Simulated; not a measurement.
Starting geometry of a relaxation of a model of amorphous C60N6, as a machine-learned potential (CHGNet) and a short ab initio anneal left it, thermal displacements included (the thermostat lags, so the frame can be far hotter than the set 300 K). It is a model cell: composition and starting density were chosen by hand, and all elements were melted together.

```
CELL_PARAMETERS angstrom
      8.37998     0.00000     0.00000
      0.00000     8.37998     0.00000
      0.00000     0.00000     8.37998
ATOMIC_POSITIONS crystal
  C  0.40928 0.31649 0.67525
  C  0.34549 0.18683 0.23005
  C  0.11923 0.30964 0.41314
  C  0.61414 0.57827 0.88426
  C  0.81621 0.41363 0.77287
  C  0.50548 0.04964 0.63178
  C  0.25985 0.58907 0.41713
  C  0.50874 0.77270 0.04477
  C  0.25441 0.30442 0.31798
  C  0.46335 0.30852 0.13388
  C  0.24032 0.75717 0.37650
  C  0.86530 0.25556 0.76894
  C  0.46650 0.63194 0.96913
  C  0.11496 0.12845 0.49372
  C  0.37946 0.79800 0.28128
  C  0.66145 0.81576 0.01087
  C  0.62948 0.16432 0.70620
  C  0.34108 0.30001 0.00219
  C  0.64958 0.45458 0.77082
  C  0.73526 0.54341 0.31513
  C  0.24979 0.94129 0.05019
  C  0.87388 0.68711 0.84446
  C  0.17542 0.00619 0.76352
  C  0.31389 0.59642 0.90120
  C  0.95153 0.82735 0.84216
  C  0.55844 0.31910 0.73728
  C  0.85970 0.40556 0.29865
  C  0.08265 0.92849 0.09660
  C  0.05767 0.60328 0.62765
  C  0.08337 0.01991 0.38165
  C  0.02229 0.25931 0.83203
  C  0.75749 0.15858 0.18510
  C  0.99988 0.42423 0.41120
  C  0.73029 0.67917 0.91876
  C  0.45475 0.46699 0.22266
  C  0.95078 0.89608 0.98980
  C  0.30245 0.42462 0.63524
  C  0.57975 0.57879 0.27725
  C  0.79130 0.90864 0.06845
  C  0.07568 0.40745 0.86260
  C  0.22194 0.54023 0.58692
  C  0.94984 0.54425 0.50119
  C  0.78000 0.61741 0.45502
  C  0.11570 0.13039 0.89824
  C  0.52962 0.70889 0.37176
  C  0.37589 0.86595 0.13294
  C  0.01246 0.00769 0.22887
  C  0.58977 0.17862 0.17946
  C  0.25078 0.87546 0.86725
  C  0.31996 0.45523 0.30632
  C  0.23184 0.44155 0.92913
  C  0.21202 0.08143 0.61982
  C  0.11230 0.84305 0.43556
  C  0.83994 0.01586 0.18845
  C  0.58975 0.80796 0.49187
  C  0.35955 0.15987 0.64090
  C  0.94513 0.54107 0.79452
  C  0.02579 0.89436 0.70247
  C  0.25369 0.13917 0.99662
  C  0.03754 0.78633 0.57409
  N  0.85270 0.26797 0.24492
  N  0.47650 0.91390 0.56188
  N  0.48414 0.07143 0.24919
  N  0.26878 0.73685 0.82555
  N  0.72893 0.73154 0.54566
  N  0.77650 0.12904 0.75427
```

Computed with PBE-D3(BJ), scalar-relativistic without spin-orbit coupling (plane waves to 420 eV, PAW). Sampling: one k-point at (1/4, 1/4, 1/4); Fermi-Dirac width 0.05 eV; no spin polarisation. One k-point is coarse where levels lie close to the Fermi energy, as here: forces can move by some tenths of an eV/Å on a denser mesh. The cell may change its volume and shape.

Bonds are counted up to C-C 1.78 Å, C-N 1.58 Å, N-N 1.70 Å. Two cations that share two anions don't count as bonded, nor two that share one unless they lie closer than C-C 1.63 Å.

Problem. What does the relaxation do?

Solution. The energy falls by 216 meV/atom in 16 steps, and the largest force component goes from 5.68 to 0.020 eV/Å. The calculation finished and met its thresholds. The volume changes by +4.1 %, to 612.4 Å³ (the energy change holds a step of up to some meV/atom where a fresh plane-wave basis is taken at the new cell). Stress components of up to 0.0 GPa stay. Mean coordination at one set of cut-offs (metal atoms count anions alone where O, N, F or Cl are present): C 3.07 to 3.07, N 2.00 to 2.00. A later run seeded with moments kept them and lay lower, so this end isn't the lowest state found.

Problem. Which 6 atoms move most, and how (Å, apart from the cell's own change and a common shift)?

Solution. 
```csv
atom,dx,dy,dz
N63,-0.28,0.24,0.41
C44,0.29,0.07,-0.43
N66,0.27,0.07,-0.43
C2,0.04,0.32,0.39
C32,-0.26,-0.16,0.26
C27,-0.31,-0.13,0.20
```
